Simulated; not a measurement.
Here is the system:

```
CELL_PARAMETERS angstrom
     -0.05708     2.83915     2.83915
      2.83915    -0.05708     2.83915
      2.83915     2.83915    -0.05708
ATOMIC_POSITIONS crystal
  Ge 0.99852 0.99852 0.99852
  Ge 0.25148 0.25148 0.25148
```

Calculation: r2SCAN with spin-orbit coupling, rigid bands (plane waves, PAW). Condition of this run: biaxial stress in (111) of -2.8 GPa (compression positive) (the target of the relaxation). How the cell was made: cell and atoms relaxed with PBEsol, then loaded as said.

**Question.** Is this a good metal at this level?

**Answer.** No. No gap is resolved, and few carriers conduct, as in a semimetal or a zero-gap semiconductor. On a 14×14×14 k-mesh, N(E_F) is roughly 0.025 states/eV a cell at 300 K (values this small depend on the mesh: on every second point the bands are gapped). The Drude plasma energy along each Cartesian axis is roughly 0.57 eV, several times under that of a simple or noble metal.
